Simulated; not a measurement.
Base system: CuBiSeO (space group P4/nmm, No. 129; a = 3.896 Å, c = 8.895 Å; a cell from a computed database, its experimental status unchecked).

All numbers come from PBEsol, spin-orbit coupling left out.

One change was made to it. Results:

```tsv
quantity	base	after
band gap	0.31 eV	zero
c/a ratio	2.283	2.830
shortest interatomic distance	2.321 Å	1.708 Å
density	9.04 g/cm³	5.84 g/cm³
```

Which change produced these results?
A) Bi → B
B) Se → Pb
C) Bi → In

A, Bi → B. For comparison, the c/a ratio in the other runs: Bi → In gives 2.280; Se → Pb gives 3.063.

With Bi present, leaving out spin-orbit coupling can change the band edges. Stability against distortions was not tested. As relaxed here, CuBSeO, InCuSeO and CuBiPbO are hypothetical phases, not in the database extracts checked. No Hubbard U is applied, and the final runs are not spin-polarised. CuBSeO and CuBiPbO changed shape or symmetry markedly on relaxing and may have left the parent's structure type.
